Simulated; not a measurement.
Start from Nb in the bcc (W type) structure (space group Im-3m, No. 229; a = 3.3115 Å; relaxed with 0.1 eV smearing). Axes: x, y, z lie along the cube axes.

Method: DFT with PBE, PAW potentials and a 420 eV plane-wave cutoff, without spin-orbit coupling.

Base values:

- Pressure: 0.0 GPa
- Shortest interatomic distance: 2.868 Å

The change: the cell is compressed by 0.50 % along z with no lateral relaxation; the atoms relax in the strained cell.

How does this affect the pressure?

The pressure (mean of the normal stresses, compression positive) goes from zero to 0.9 GPa.

What does the calculation give for the energy relative to the base after the change?

The energy grows by 0.3 meV/atom.

What does the calculation give for the shortest interatomic distance after the change?

The shortest interatomic distance falls by 0.005 Å, from 2.868 Å to 2.863 Å.

No phonon test of stability was made. The final runs are not spin-polarised.
